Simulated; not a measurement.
Abridged output:

```
Pseudopotential: Te, paw, valence charge 16
Pseudopotential: Cd, paw, valence charge 20
Pseudopotential: Hg, paw, valence charge 20
Crystal: 8 atoms, lattice volume = 282.921 Å³
Basis set: ecut = 500 eV, 7197 PW (Γ), exchange–correlation on 240×240×240 points (64 copies of the dense FFT grid, shifted against one another)
Bands: 81, of which v1, the nominal top of the filled ones, is band 72 counted from 1 (71 counted from 0)
Symmetry: 2 space group operations
k-points: 78 of 256 (time reversal used)
Functional: x = r2scan, c = r2scan; τ floored in thin density (d = 2e-4 eV/Å³)
SCF iter   1: F=—  HF=-72174.320475 eV  |F-HF|=—  |Δ(HF+E_count)|=         —  Δρ=5.20e-3  dr2=5.87e-2  dr2_τ=5.34e-2  ethr=1.77e-3  ⟨swp⟩=6.1  Hψ=22689  notcnv=0  defer=2
SCF iter   2: F=—  HF=-72174.331398 eV  |F-HF|=—  |Δ(HF+E_count)|=   1.09e-2  Δρ=2.54e-3  dr2=8.95e-3  dr2_τ=2.23e-3  ethr=4.08e-5  ⟨swp⟩=2.0  Hψ=10709  notcnv=0  defer=268
SCF 1 converged in 10 iterations: F = -72174.334665 eV  dr2 = 8.07e-11
SCF converged after 10 iterations
Free energy (F): -72174.334665 eV
Internal energy: -72174.334231 eV  (E = F + TS)
E sigma→0 (E₀):  -72174.334448 eV
Entropy (-TS):   -0.000434 eV (-0.054 meV/atom)
Fermi energy:    7.420081 eV
--- Forces (eV/Å), atoms counted from 1 ---
  atom   1  Te    -0.00038178     0.00000000     0.00215101
  atom   2  Te    -0.00157759     0.00000000    -0.00475033
  atom   3  Te    -0.00015924     0.00000000    -0.00366954
  atom   4  Te    -0.00057753     0.00000000     0.00203482
  atom   5  Cd     0.00039265     0.00000000     0.00098261
  atom   6  Hg     0.00120847     0.00000000     0.00080643
  atom   7  Cd     0.00059712     0.00000000     0.00049818
  atom   8  Hg     0.00049874     0.00000000     0.00194265
--- Stress (GPa, compression-positive) ---
       -0.001546      -0.000000       0.006195
       -0.000000       0.011670       0.000000
        0.006195       0.000000       0.012556
  P = ⅓ Tr σ = 0.0076 GPa (0.076 kbar)
```

Problem. What was computed, and what are the main results?

Solution. CdHgTe2, 8 atoms in the cell, with Kohn–Sham DFT with the r2SCAN functional, run with PAW and 500 eV plane waves, no SOC. The last SCF converged to F = -72174.334665 eV, or -9021.7918 eV per atom, at a pressure of 0.01 GPa. The total energy compares only with runs of the same code, potentials and settings.

These are small ordered cells, not random alloys; other orderings at the same x differ. Spin-orbit coupling, missing from the scalar runs, can matter with Hg and Te. No phonon test of stability was made. The cell was made from CdTe by this change: x(Hg) = 0.5, 8 atoms, Cm.
